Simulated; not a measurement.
NaCl: pressure series

The reference is NaCl in the rock salt structure (space group Fm-3m, No. 225; a = 5.696 Å).

Cell and atoms are relaxed at each pressure.

All numbers come from PBE (PAW, without spin-orbit coupling).

Notes on the quantities. hole mass: degenerate bands, along [100].

```json
[
 {"change": "base", "band gap": "5.00 eV", "electron mass": "0.40 mₑ (at Γ)", "hole mass": "0.65, 2.9, 2.9 mₑ (at Γ)", "density": "2.10 g/cm³", "gap character": "direct at Γ"},
 {"change": "pressure −2 GPa", "band gap": "4.62 eV", "electron mass": "0.42 mₑ (at Γ)", "hole mass": "–", "density": "1.89 g/cm³", "gap character": "direct at Γ"},
 {"change": "pressure −1 GPa", "band gap": "4.83 eV", "electron mass": "0.41 mₑ (at Γ)", "hole mass": "–", "density": "2.00 g/cm³", "gap character": "direct at Γ"},
 {"change": "pressure 3 GPa", "band gap": "5.40 eV", "electron mass": "0.39 mₑ (at Γ)", "hole mass": "0.60, 2.6, 2.6 mₑ (at Γ)", "density": "2.32 g/cm³", "gap character": "direct at Γ"},
 {"change": "pressure 7 GPa", "band gap": "5.81 eV", "electron mass": "0.38 mₑ (at Γ)", "hole mass": "0.55, 2.3, 2.3 mₑ (at Γ)", "density": "2.54 g/cm³", "gap character": "direct at Γ"},
 {"change": "pressure 15 GPa", "band gap": "6.44 eV", "electron mass": "0.38 mₑ (at Γ)", "hole mass": "0.50, 2.1, 2.1 mₑ (at Γ)", "density": "2.86 g/cm³", "gap character": "direct at Γ"},
 {"change": "pressure 30 GPa", "band gap": "7.18 eV", "electron mass": "1.1 mₑ along k, 0.38 mₑ across (at X)", "hole mass": "0.45, 1.8, 1.8 mₑ (at Γ)", "density": "3.29 g/cm³", "gap character": "indirect, Γ → X"},
 {"change": "pressure 50 GPa", "band gap": "6.71 eV", "electron mass": "1.1 mₑ along k, 0.34 mₑ across (at X)", "hole mass": "0.42, 1.5, 1.5 mₑ (at Γ)", "density": "3.70 g/cm³", "gap character": "indirect, Γ → X"},
 {"change": "pressure 75 GPa", "band gap": "6.19 eV", "electron mass": "1.1 mₑ along k, 0.32 mₑ across (at X)", "hole mass": "0.39, 1.4, 1.4 mₑ (at Γ)", "density": "4.11 g/cm³", "gap character": "indirect, Γ → X"},
 {"change": "pressure 100 GPa", "band gap": "5.73 eV", "electron mass": "1.1 mₑ along k, 0.29 mₑ across (at X)", "hole mass": "0.38, 1.2, 1.2 mₑ (at Γ)", "density": "4.44 g/cm³", "gap character": "indirect, Γ → X"}
]
```

Load acts through the strain it causes; cell and atoms are relaxed under it. Effective masses come from finite differences of ±0.01 Å⁻¹. Along k means along the line from Γ to the band edge. Whether these cells are dynamically stable was not tested. Competing high-pressure phases were not computed.
